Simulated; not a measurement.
A calculation on NiAs-type CoSb returned lattice constant a 3.834 Å, lattice parameter c 5.137 Å, equilibrium volume per atom 16.35 Å³/atom, bulk modulus 149 GPa, cohesive energy 3.84 eV/atom, formation enthalpy -0.063 eV/atom.

For reference: formation enthalpy -0.217 ± 0.04 eV/atom (measured, 298 K, copied from a table, unchecked, no zero-point or thermal correction; as tabulated in Wang et al. (2021), doi:10.1038/s41598-021-94550-5).

Problem. Which level of theory produced these numbers?
(A) PBEsol-D3(BJ)
(B) r²SCAN-D4
(C) RPBE
(D) PBE-D3(BJ)

Solution. B, r²SCAN-D4

The others give: PBEsol-D3(BJ) 3.781 Å, 5.067 Å, 15.68 Å³/atom, 167 GPa, 5.19 eV/atom, -0.285 eV/atom; RPBE 3.911 Å, 5.233 Å, 17.33 Å³/atom, 123 GPa, 3.40 eV/atom, -0.094 eV/atom; PBE-D3(BJ) 3.833 Å, 5.133 Å, 16.32 Å³/atom, 148 GPa, 4.52 eV/atom, -0.217 eV/atom.

Unless a cell is named, each level is at its own relaxed cell (PBE-D3(BJ) 16.32, PBEsol-D3(BJ) 15.68, r²SCAN-D4 16.35, RPBE 17.33 Å³/atom).

The crystal itself was run without spin with PBEsol-D3(BJ), RPBE, PBE-D3(BJ), r²SCAN-D4; a magnetic state was not tried in these runs.

Caveats: an element that serves as reference has a cell well above its measured volume (RPBE). The program's density-functional and Hartree–Fock values are scalar-relativistic unless marked +SOC, with PAW data made under PBE.
